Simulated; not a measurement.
# Effect of pressure 5 GPa on V2O3

Consider V2O3 in the corundum structure (space group R-3c, No. 167; a = 4.9733 Å, c = 14.0094 Å (hexagonal axes); ferromagnetic).

Modification: a hydrostatic pressure of 5 GPa.

Level of theory: r2SCAN (plane waves to 500 eV, PAW, scalar-relativistic without spin-orbit coupling). Settings: 11×11×11 k-points, 0.05 eV Fermi–Dirac smearing.

```json
[
 {"quantity": "volume per atom", "base": "10.00 Å³", "changed": "9.80 Å³", "shift": "-0.20 Å³"},
 {"quantity": "density", "base": "4.98 g/cm³", "changed": "5.08 g/cm³", "shift": "+0.10 g/cm³"},
 {"quantity": "lattice parameter a", "base": "4.973 Å", "changed": "4.937 Å", "shift": "-0.036 Å"},
 {"quantity": "c/a ratio", "base": "2.817", "changed": "2.820", "shift": "+0.003"},
 {"quantity": "enthalpy H = E + PV relative to the base's energy", "base": "–", "changed": "+0.31 eV/atom", "shift": "–"},
 {"quantity": "band gap", "base": "zero", "changed": "zero", "shift": "–"},
 {"quantity": "magnetic state", "base": "ferromagnetic", "changed": "ferromagnetic", "shift": "–"},
 {"quantity": "largest site moment", "base": "1.54 μB", "changed": "1.53 μB", "shift": "-0.01 μB"}
]
```

Other magnetic orders, which the real material may have, were not ruled out. Load acts through the strain it causes; cell and atoms are relaxed under it. Stability against distortions was not tested. Competing high-pressure phases were not computed. No Hubbard U is applied, and correlation can decide whether such a compound is a metal.

The program is a code for electronic structure.
